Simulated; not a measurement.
```
CELL_PARAMETERS angstrom
      3.13023     0.00000     0.00000
      0.00000     5.01815     0.00000
      0.00000     0.00000    16.88275
ATOMIC_POSITIONS crystal
  Si 0.00000 0.98252 0.99898
  C  0.00000 0.35234 0.00601
  Si 0.50000 0.48252 0.05357
  C  0.50000 0.85234 0.04653
  Ga 0.50000 0.99175 0.15816
  N  0.50000 0.38461 0.15662
  Ga 0.00000 0.50085 0.21668
  N  0.00000 0.88575 0.21940
  Ga 0.00000 0.00020 0.32903
  N  0.00000 0.38522 0.32680
  Ga 0.50000 0.50104 0.38561
  N  0.50000 0.88554 0.38774
  Ga 0.50000 0.00072 0.49797
  N  0.50000 0.38546 0.49599
  Ga 0.00000 0.50072 0.55458
  N  0.00000 0.88546 0.55655
  Ga 0.00000 0.00104 0.66693
  N  0.00000 0.38554 0.66481
  Ga 0.50000 0.50020 0.72351
  N  0.50000 0.88522 0.72575
  Ga 0.50000 0.00085 0.83586
  N  0.50000 0.38575 0.83314
  Ga 0.00000 0.49175 0.89439
  N  0.00000 0.88461 0.89593
```

These are PBE (plane waves to 420 eV, PAW) values and carry that method's errors. No spin–orbit coupling; PBE gaps are too small against experiment. Its k-point mesh 8×5×2, Fermi–Dirac width 0.01 eV.

Q: This cell holds two materials in layers. Name them, and give its gap.

A: A (10-10) superlattice of 1 layers of SiC and 5 of GaN (both in the wurtzite type), in-plane lattice that of AlN; the cell holds Si2C2Ga10N10 (SiC held in this type, which need not be the stable form).
- strain of bulk SiC held on this lattice, in plane and along the normal: +1.24 and -1.11 %, then -0.14 %
- strain of bulk GaN held on this lattice, in plane and along the normal: -2.73 and -4.30 %, then +2.30 %
- PBE gap of the superlattice over the mesh and listed points off it: 1.97 eV
